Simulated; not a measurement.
Base system: YN in the rock salt structure (space group Fm-3m, No. 225; a = 4.906 Å). Axes: x, y, z lie along the cube axes.

Computed with PBE, no spin-orbit coupling, earlier PAW set.

Modification: uniaxial strain ε_zz = −1.10 %, all other strain components held at zero, atoms relaxed at fixed cell.

Task: Predict the stress tensor and what it implies for the stiffness.

Result: Stress of the strained cell less that of the base (GPa, compression positive):
```
   0.92    0.00    0.00
   0.00    0.92    0.00
   0.00    0.00    3.69
```

Then −Δσ_ii/ε with ε = -0.0110 gives relaxed-ion elastic constants: C33 ≈ 336 GPa, C13 ≈ 84 GPa and C23 ≈ 84 GPa.

No phonon test of stability was made.
